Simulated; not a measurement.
# A computed series for WC: response to strain

The parent structure is WC (space group P-6m2, No. 187; a = 2.9127 Å, c = 2.8354 Å; relaxed with 0.1 eV smearing). Axes: x lies along a and z along c of the hexagonal cell.

Strains are applied to the cell and any free atomic positions relax.

Method: plane-wave PAW DFT at the r2SCAN level (unnamed code 500 eV), spin-orbit coupling left out.

Candidates:
(a) uniaxial strain ε_xx = −2.50 %
(b) uniaxial strain ε_xx = −1.00 %
(c) uniaxial strain ε_xx = −3.00 %

Notes on the quantities. energy relative to the base: free energy F.

Task: Order them by energy relative to the base, lowest first.

Result: (b) uniaxial strain ε_xx = −1.00 % (+2.5 meV/atom), (a) uniaxial strain ε_xx = −2.50 % (+16 meV/atom), (c) uniaxial strain ε_xx = −3.00 % (+23 meV/atom)

No phonon test of stability was made. The final runs are not spin-polarised.
